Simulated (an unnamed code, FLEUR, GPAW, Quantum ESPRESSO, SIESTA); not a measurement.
**NaMg₆Cu (Amm2, 8 atoms in the cell) computed with different codes at matched settings**

Self-consistent single point.

```
CELL_PARAMETERS angstrom
      4.98343     0.00000     0.00000
      0.00000     3.14188     5.39189
      0.00000    -3.14188     5.39189
ATOMIC_POSITIONS crystal
  Na 0.50000 0.33361 0.33361
  Mg 0.50000 0.33183 0.83599
  Mg 0.50000 0.83599 0.33183
  Mg 0.00000 0.15176 0.67638
  Mg 0.00000 0.67638 0.15176
  Mg 0.00000 0.67214 0.67214
  Mg 0.00000 0.16439 0.16439
  Cu 0.50000 0.83391 0.83391
```

Shared settings, as the unnamed code writes them: kpoints.mp_grid.grid = 3 3 3; scf.occupations.method = fermi_dirac; scf.occupations.width = 0.1 eV. Potentials and cutoffs stand in the table.

| code | model | pressure (GPa) | largest force (eV/Å) | cutoff |
|---|---|---|---|---|
| GPAW | LDA (Perdew-Wang 92), GPAW PAW datasets LDA (gpaw-data 1.0.1) | -1.42 | 0.109 | 850 eV |
| unnamed code | LDA (PW92), PAW files made with PBE | -1.43 | 0.111 | 420 eV |
| Quantum ESPRESSO | LDA (PZ), GBRV 1.5 ultrasoft (LDA) pseudopotentials | -1.58 | 0.110 | 50 Ry |
| SIESTA | LDA PW92, numerical atomic orbitals DZP, PseudoDojo LDA standard norm-conserving potentials (rewritten from UPF to PSML) | 1.07 | 0.237 | grid 400 Ry |
| FLEUR | LDA (Perdew-Zunger), all-electron FLAPW (FLEUR), scalar-relativistic valence | – | 0.112 | Kmax 3.8 1/bohr |

Size of the force on each atom (eV/Å): Sizes of forces hide their directions.

| code | Na1 | Mg2 | Mg3 | Mg4 | Mg5 | Mg6 | Mg7 | Cu8 |
|---|---|---|---|---|---|---|---|---|
| GPAW | 0.050 | 0.041 | 0.041 | 0.109 | 0.109 | 0.001 | 0.109 | 0.014 |
| unnamed code | 0.050 | 0.041 | 0.041 | 0.110 | 0.110 | 0.005 | 0.111 | 0.014 |
| Quantum ESPRESSO | 0.050 | 0.041 | 0.041 | 0.109 | 0.109 | 0.005 | 0.110 | 0.014 |
| SIESTA | 0.083 | 0.082 | 0.082 | 0.220 | 0.220 | 0.016 | 0.237 | 0.024 |
| FLEUR | 0.050 | 0.042 | 0.042 | 0.110 | 0.110 | 0.005 | 0.112 | 0.014 |

A dash marks a value that a program does not give, or that is left out as unsure.

On the unnamed code's run: spin polarisation is off.

The spread over the programs that give each value: pressure within 2.65 GPa; largest force within 0.128 eV/Å.

SIESTA uses small atom-centred bases, whose incompleteness enters pressures, forces and empty levels differently from a plane-wave cutoff. FLEUR treats all electrons, but the usual bases taken here (sphere radii, linearisation, local orbitals, empty states) were not tested for convergence, so the values are no reference for the others. The unnamed code's pressure is given at a fixed set of plane waves, as the other plane-wave codes print theirs. The same LDA comes in different parametrisations, which differ slightly. In the pressure, SIESTA (by 2.50) lies more than 1 GPa from the median of the plane-wave programs. In the force vectors, SIESTA (by 0.127) lies more than 0.08 eV/Å from the median of the plane-wave programs.

The shared mesh is coarse (it stands for a supercell whose shortest vector is 15 Å), so the values are not converged in it.

The starting cell comes from a database of computed structures (which also holds hypothetical and non-ambient phases and stackings), without a prior relaxation at this level. Its lattice was rescaled by a random factor within 2.5 % of one.

Left out of this page: ABINIT (with a known weakness of the program); CP2K (unsound by tests on forces, stress, charge or solver warnings).

Keys are those of the unnamed code.
